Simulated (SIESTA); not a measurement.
Several settings converged on Re (P-3m1, 2 atoms in the cell)

```yaml
crystal:
  lattice:
    - [1.37310, -2.37828, 0.00000]
    - [1.37310, 2.37828, 0.00000]
    - [0.00000, 0.00000, 4.43770]
  atoms:
    - { symbol: Re, position: [0.33333, 0.66667, 0.26127] }
    - { symbol: Re, position: [0.66667, 0.33333, 0.75000] }
```

Base method: GGA PBE, numerical atomic orbitals TZP, PseudoDojo PBE standard norm-conserving potentials (rewritten from UPF to PSML) in SIESTA.

Base settings: XC.functional = GGA; XC.authors = PBE; potentials = PseudoDojo PBE standard; PAO.BasisSize = TZP; PAO.EnergyShift = 0.01 Ry; MeshCutoff = 350 Ry; kgrid.MonkhorstPack = 6 6 4; OccupationFunction = MP; OccupationMPOrder = 0; ElectronicTemperature = 100 meV.

Core times come from one kind of shared machine, to one figure; runs under 30 s give none.

**Shifted k-point meshes**

Only quantities that move along the ladder and can be compared are tabulated.

```csv
kgrid.MonkhorstPack,free energy less the last step's (meV/atom),pressure (GPa),largest difference of a force vector from the last step's (eV/Å)
2 2 2 shifted by 0.5 0.5 0.5,-116.86,11.10,1.455
4 4 2 shifted by 0.5 0.5 0.5,-7.80,10.28,0.563
5 5 3 shifted by 0.5 0.5 0.5,23.77,10.17,0.505
7 7 4 shifted by 0.5 0.5 0.5,-1.28,9.30,0.207
9 9 5 shifted by 0.5 0.5 0.5,6.61,9.20,0.146
11 11 6 shifted by 0.5 0.5 0.5,-4.66,8.94,0.032
24 24 13 shifted by 0.5 0.5 0.5,0.00,9.10,0.000
```

Coarsest kgrid.MonkhorstPack that holds the pressure within 0.5 GPa of the last step, with all finer ones: 7 7 4 shifted by 0.5 0.5 0.5; the step before is off by 1.1 GPa.

Coarsest kgrid.MonkhorstPack that holds the forces within 0.02 eV/Å: not settled: the last two steps still differ by 0.032 eV/Å, over half the tolerance, so the ladder does not show it.

Coarsest kgrid.MonkhorstPack that holds the free energy within 2 meV/atom: not settled: the last two steps still differ by 4.7 meV/atom, over half the tolerance, so the ladder does not show it.

**The k-point mesh at a smearing width of 0.3 eV**

In this ladder: ElectronicTemperature = 300 meV.

Only quantities that move along the ladder and can be compared are tabulated.

| kgrid.MonkhorstPack | free energy less the last step's (meV/atom) | pressure (GPa) | largest difference of a force vector from the last step's (eV/Å) | core time / last (rough) |
|---|---|---|---|---|
| 5 5 3 | -26.64 | 7.30 | 0.169 | 0.1 |
| 6 6 3 | -19.70 | 9.53 | 0.118 | – |
| 7 7 4 | -8.44 | 8.87 | 0.140 | – |
| 10 10 6 | 0.54 | 9.21 | 0.029 | 0.2 |
| 15 15 8 | -0.07 | 9.37 | 0.011 | 0.3 |
| 22 22 12 | 0.00 | 9.32 | 0.000 | 1 |

Coarsest kgrid.MonkhorstPack that holds the pressure within 0.5 GPa of the last step, with all finer ones: 6 6 3; the step before is off by 2.0 GPa.

Coarsest kgrid.MonkhorstPack that holds the forces within 0.02 eV/Å: not settled: the last two steps still differ by 0.011 eV/Å, over half the tolerance, so the ladder does not show it.

Coarsest kgrid.MonkhorstPack that holds the free energy within 5 meV/atom of the last step, with all finer ones: 10 10 6, at about 0.2 of the last step's time; the step before is off by 8.4 meV/atom.

**The width of Methfessel-Paxton smearing**

In this ladder: kgrid.MonkhorstPack = 10 10 7; OccupationMPOrder = 1.

Narrow widths need finer meshes than wide ones, so the last steps can hold mesh noise.

Only quantities that move along the ladder and can be compared are tabulated; pressure and forces are left out, as mesh noise rules them at narrow widths.

| ElectronicTemperature | free energy less the last step's (meV/atom) | core time / last (rough) |
|---|---|---|
| 1000 meV | 13.29 | 0.8 |
| 500 meV | 6.49 | 0.6 |
| 300 meV | 2.19 | 0.9 |
| 100 meV | 0.00 | 1 |

Widest ElectronicTemperature that holds the free energy within 5 meV/atom of the last step, with all finer ones: 300 meV; the step before is off by 6.5 meV/atom.

On the base run: the starting cell has typed, rounded lattice constants, without a prior relaxation at this level. Its lattice was rescaled by up to half a per cent. One atom was moved a little off its site on purpose. Spin polarisation is off. Values carry the incompleteness of an atom-centred basis. In the base run, with a pressure of about 10 GPa the cell is away from its equilibrium volume at this level. Without a gap this mesh is coarse (it stands for a supercell whose shortest vector is 16 Å).

Left out of this page: 2 runs of the series outside the window shown, repeating another row's setting, or not comparable.
